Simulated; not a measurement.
ZnF2: energy against strain

ZnF2 (rutile, P4_2/mnm, 11.603 Å³/atom at rest, c along z) under a strain ε along c (axis z), the other axes held. PBEsol in a plane-wave DFT program (PAW, default set), 420 eV, 7×7×11 Γ-centred mesh, Fermi-Dirac smearing 0.05 eV; ions are relaxed within the symmetry of each cell.

Here s stands for strain and y for E less E0.

| strain (%) | E less E0 (meV/atom) |
|---|---|
| -1.20 | 1.05 |
| -0.60 | 0.25 |
| 0.00 | 0.00 |
| 0.60 | 0.26 |
| 1.20 | 1.01 |
| 3.00 | ? |

Taking a parabola for y over the 5 complete rows: Least squares gives y = -0.002 - 0.0117·s + 0.7163·s². Residuals (row less fit): 0.006, -0.013, 0.002, 0.011, -0.005; standard error 0.014 (degrees of freedom: 2). Twice the quadratic coefficient over the volume, 2 × 0.7163 meV × 10⁴ × 0.1602 / 11.603 Å³, is the elastic constant C33 = 198 ± 3 GPa.

Task: Estimate the missing y (s = 3.00); what did the run itself give?

Result: y = -0.002 - 0.0117 × 3.0 + 0.7163 × 3.0² = 6.410 meV/atom. The calculation gives 6.13 meV/atom, 0.280 meV/atom below the prediction (4.6 % of the range of y in the table). The row lies outside the fitted rows, so this is an extrapolation. From the scatter of the fitted rows alone, a prediction at this place has a standard error of 0.087 meV/atom, so the miss is 3.2 times that.

One order more, fitted to all 11 runs of the series, follows each within 0.01, so the miss is the next term of a smooth law. Rows are the converged runs of the series near zero and its far end; series whose fitted rows scatter by over a few per cent of the range, as at a crossing or softening among them, aren't shown in this form. Most that stay on the fit to the last digits aren't either.
